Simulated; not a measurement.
Start from MgSe in the rock salt structure (space group Fm-3m, No. 225; a = 5.472 Å).

Calculations: r2SCAN, scalar-relativistic without spin-orbit coupling.

One change was made to it. Results:

The band gap grows by 0.36 eV (2.48 eV → 2.84 eV); the shortest interatomic distance falls by 0.192 Å to 2.544 Å; the hole mass (degenerate bands, along [100]) goes from 0.20, 0.79, 0.79 mₑ (at Γ) to 0.23, 0.61, 0.61 mₑ (at Γ); the electron mass goes from 0.48 mₑ along k, 0.25 mₑ across (at X) to 0.51 mₑ along k, 0.25 mₑ across (at X); the smallest direct gap grows by 1.805 eV (3.44 eV → 5.24 eV).

Q: Name the change that was made.
(A) pressure −2 GPa
(B) pressure 4.5 GPa
(C) pressure 9 GPa
(D) pressure −1 GPa
(E) pressure 22.5 GPa

A: E, pressure 22.5 GPa. For comparison, the band gap in the other runs: pressure −1 GPa gives 2.45 eV; pressure 9 GPa gives 2.66 eV; pressure −2 GPa gives 2.42 eV; pressure 4.5 GPa gives 2.58 eV.

Load acts through the strain it causes; cell and atoms are relaxed under it. Effective masses come from finite differences of ±0.01 Å⁻¹. Along k means along the line from Γ to the band edge. Whether these cells are dynamically stable was not tested. Competing high-pressure phases were not computed.
